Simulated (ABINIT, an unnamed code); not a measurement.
An ABINIT input for a self-consistent single point of CaC₂ (C2/c, 6 atoms in the cell) (DFT, PBEsol, plane waves, norm-conserving pseudopotentials (PseudoDojo nc-sr-04 PBEsol standard)):

```
# CaC2, PseudoDojo nc-sr-04 PBEsol standard
pp_dirpath "./"
pseudos "Ca.upf, C.upf"
acell 3.8759446500 3.8759446500 7.3391745100 Angstrom
rprim
         0.8456689391   -0.5337078278   -0.0000000000
         0.8456689391    0.5337078278    0.0000000000
        -0.2976648119    0.0000000000    0.9546704456
natom 6
ntypat 2
znucl 20 6
typat 1 1 2 2 2 2
xred
         0.1745200000    0.8254800000    0.7500000000
         0.8254800000    0.1745200000    0.2500000000
         0.4207100000    0.1396700000    0.5601200000
         0.5792900000    0.8603300000    0.4398800000
         0.8603300000    0.5792900000    0.9398800000
         0.1396700000    0.4207100000    0.0601200000
ecut 41
occopt 1
nband 20
kptopt 1
ngkpt 5 5 3
nshiftk 1
shiftk 0 0 0
nstep 100
tolvrs 1.0e-12
prtwf 0
prtden 0
prtvol 1
enunit 2
```

**Question.** Write the same calculation as an input for the unnamed code.

**Answer.** One input that does it (others would too):

Unnamed-code input:
```yaml
# CaC2
crystal:
  lattice:
    - [3.27776600, -2.06862200, 0.00000000]
    - [3.27776600, 2.06862200, 0.00000000]
    - [-2.18461400, 0.00000000, 7.00649300]
  atoms:
    - { symbol: Ca, position: [0.17452000, 0.82548000, 0.75000000] }
    - { symbol: Ca, position: [0.82548000, 0.17452000, 0.25000000] }
    - { symbol: C, position: [0.42071000, 0.13967000, 0.56012000] }
    - { symbol: C, position: [0.57929000, 0.86033000, 0.43988000] }
    - { symbol: C, position: [0.86033000, 0.57929000, 0.93988000] }
    - { symbol: C, position: [0.13967000, 0.42071000, 0.06012000] }
kpoints:
  mp_grid: { grid: [5, 5, 3] }
hamiltonian:
  xc: pbesol
  pseudopotentials: { paw: { folder: ./paw }, kind: paw }
scf:
  occupations: { method: fixed }
output:
  forces: true
  eigenvalues: true
  stress: true
```

Basis, cutoffs, solver keys and any potentials are the target program's own. This input uses DFT, PBEsol, plane waves, PAW files made with PBE.

The starting cell comes from a database of computed structures (which also holds hypothetical and non-ambient phases and stackings), without a prior relaxation at this level. Its lattice was rescaled by a random factor within 2.5 % of one. For this run, on top of that: lattice scaled by 0.98.
